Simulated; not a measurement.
ZnSe under load (space group R3m), PBE with spin-orbit coupling, rigid bands. Condition of this run: biaxial stress in (111) of 0.8 GPa (compression positive) (the target of the relaxation). Band gap 1.25 eV, N_c = 8.71e17 cm⁻³ and N_v = 1.38e19 cm⁻³ at 300 K, conductivity masses of 0.110 mₑ (electrons) and 0.632 mₑ (holes). Take k_BT = 0.02585 eV.

**Question.** Find the intrinsic carrier density and the intrinsic Fermi level.

**Answer.** n_i = √(N_c N_v) exp(−E_g/2k_BT) = 3.47e18 × exp(−24.18) = 1.1e8 cm⁻³. The level lies (k_BT/2) ln(N_v/N_c) = 36 meV from mid-gap (positive towards the conduction band). Each 0.1 eV added to the gap lowers n_i by a factor of 6.9.

**Question.** What thermal injection velocity √(2k_BT/πm) limits a ballistic channel?

**Answer.** 1.62e7 cm/s for electrons and 6.77e6 cm/s for holes, a ratio of √(m_h/m_e) = 2.40, for dilute carriers.

**Question.** A film of it is 5 nm thick. Estimate the confinement energies in an infinite well.

**Answer.** ħ²π²/(2m t²) = 0.376 eV·nm²/(m/mₑ × t²) gives 137 meV for electrons and 23.8 meV for holes, so the gap would widen to about 1.41 eV. Finite barriers and nonparabolic bands lower this, and with several valleys or bands the heaviest mass along the normal sets the lowest level, not this average.

Rigid bands with the computed gap, which PBE makes far too small for ZnSe, so the real n_i is lower by many orders of magnitude; masses take one relaxation time for all states. Geometry: cell and atoms relaxed with PBEsol.
